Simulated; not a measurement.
We look at the energy of configuration A over configuration B. The value is E(A) − E(B).

Cell A: a stack of composition FeIr6Pd built on Ir (fcc, Fm-3m) (111), with 6 atoms on that crystal's sites, 8 atoms, hexagonal cell of 2.74 Å (6.5 Å²), symmetry P3m1 within 0.02 Å, 15.3 Å thick under 16 Å of vacuum, in-plane vectors held at the crystal's, which may strain the added film; planes from bottom to top: Ir × 6 | Fe | Pd, its two faces unlike (dipole correction applied); spin state with PBE: net moment 3.2 μB a cell, k-point mesh 19×19×1.
```
FeIr6Pd
1.0
    2.73751     0.00000     0.00000
   -1.36876     2.37076     0.00000
    0.00000     0.00000    31.42687
Ir Fe Pd
6 1 1
Direct
  0.00000   0.00000   0.25642
  0.33333   0.66667   0.32605
  0.66667   0.33333   0.39678
  0.00000   0.00000   0.46807
  0.33333   0.66667   0.53889
  0.66667   0.33333   0.61092
  0.00000   0.00000   0.67777
  0.66667   0.33333   0.74434
```

Cell B: a stack of composition FeIr6Pd built on Ir (fcc, Fm-3m) (111), with 6 atoms on that crystal's sites, 8 atoms, hexagonal cell of 2.74 Å (6.5 Å²), symmetry P3m1 within 0.02 Å, 15.3 Å thick under 16 Å of vacuum, in-plane vectors held at the crystal's, which may strain the added film; planes from bottom to top: Ir × 6 | Fe | Pd, its two faces unlike (dipole correction applied); spin state with PBE: net moment 3.2 μB a cell, k-point mesh 19×19×1.
```
FeIr6Pd
1.0
    2.73751     0.00000     0.00000
   -1.36876     2.37076     0.00000
    0.00000     0.00000    31.42687
Ir Fe Pd
6 1 1
Cartesian
  0.00000   0.00000   8.05806
  0.00000   1.58050  10.24618
  1.36876   0.79025  12.46897
  0.00000   0.00000  14.70962
  0.00000   1.58050  16.93541
  1.36876   0.79025  19.19726
  0.00000   0.00000  21.30304
  0.00000   1.58050  23.39389
```

Plane-wave PAW calculations with the program, its PAW set soft_1, cutoff 420 eV, 500 eV for r2SCAN. The structures are at rest with PBE, within the held lattices; other levels are single points on them. Neutral cells; Fermi-Dirac smearing of at most 0.10 eV in the solids, energies taken to zero width. The lattices are those relaxed with PBE or held as stated, so at other levels the solids can be strained, which adds to the spread. A dispersion term (D3(BJ), or D4 for r2SCAN) was computed beside these levels and is taken off wherever the name lacks it. No zero-point or thermal terms. No structure search was made; lower ones may exist. The runs are scalar-relativistic, without spin-orbit coupling. Spin states are those reached from the starting moments, not proven ground states. No correction for cell size. The state moves with the level: A has a net moment of 3.5 μB with r2SCAN and 3.2 μB with PBE; B has a net moment of 3.6 μB with r2SCAN and 3.2 μB with PBE. Cell A has symmetry P3m1 within 0.02 Å and got no random move, so less symmetric positions, which may lie lower, weren't tried. Cell B has symmetry P3m1 within 0.02 Å and got no random move, so less symmetric positions, which may lie lower, weren't tried.

What value does r2SCAN give?

-0.02 eV for A less B, too close to call.

How does the value move with the functional?


```csv
Level,value (eV),less r2SCAN
PBE,-0.01,0.01
```

The levels shown span only 0.01 eV, too little to tell them apart.
